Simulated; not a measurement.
Cs$_{3}$Bi (space group Fm-3m, No. 225; a cell from a computed database, its experimental status unchecked)

```cif
data_BiCs3
_chemical_formula_sum 'Cs3 Bi1'
_space_group_name_H-M_alt 'P 1'
_space_group_IT_number 1
_cell_length_a 6.72262
_cell_length_b 6.72262
_cell_length_c 6.72262
_cell_angle_alpha 60.000
_cell_angle_beta 60.000
_cell_angle_gamma 60.000
loop_
_space_group_symop_operation_xyz
  'x, y, z'
loop_
_atom_site_label
_atom_site_type_symbol
_atom_site_fract_x
_atom_site_fract_y
_atom_site_fract_z
_atom_site_occupancy
Cs1 Cs 0.25000 0.25000 0.25000 1
Cs2 Cs 0.75000 0.75000 0.75000 1
Cs3 Cs 0.50000 0.50000 0.50000 1
Bi1 Bi 0.00000 0.00000 0.00000 1
```

Level of theory: PBE, no spin-orbit coupling. k-mesh 9×9×9 (Γ-centred); smearing 0.05 eV (Fermi–Dirac).

```json
{
 "volume_per_atom": "53.71 Å³",
 "density": "4.70 g/cm³",
 "band_gap": "0.21 eV, indirect, X → Γ",
 "electron_mass": "0.10 mₑ",
 "Hole mass (degenerate bands, along [100])": "0.40, 0.88 mₑ",
 "Lowest conduction-band minima above the VBM": "Γ 0.21 eV; X along ⟨100⟩ 1.14 eV",
 "total_energy": "-7352.536 eV/atom (σ→0; compares only within this code and set-up)"
}
```

Spin-orbit coupling, missing from the scalar runs, can matter with Bi. Masses are band curvatures over ±0.01 Å⁻¹ around the edge. Whether these cells are dynamically stable was not tested.
